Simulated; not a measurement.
Results of PBEsol-D3(BJ) (PAW) for Hg (R-3m, No. 166).

Settings: plane-wave cutoff 520 eV, 20×20×20 k mesh, Fermi–Dirac smearing 0.05 eV, scalar-relativistic PAW data made under PBE.

Response to compression and expansion:

Shape and atoms are relaxed at each volume.

```json
[
 {"V (Å³/atom)": "20.976", "P (GPa)": "2.61", "c (Å)": "6.834", "a (Å)": "3.261"},
 {"V (Å³/atom)": "21.413", "P (GPa)": "1.17", "c (Å)": "6.846", "a (Å)": "3.292"},
 {"V (Å³/atom)": "21.850", "P (GPa)": "0.00", "c (Å)": "6.842", "a (Å)": "3.326"},
 {"V (Å³/atom)": "22.287", "P (GPa)": "-0.92", "c (Å)": "6.823", "a (Å)": "3.364"},
 {"V (Å³/atom)": "22.724", "P (GPa)": "-1.67", "c (Å)": "6.785", "a (Å)": "3.406"}
]
```

Note: the relaxation could not lower the start's symmetry, so the cell can be a saddle point above a distorted one.

The program is a first-principles code.
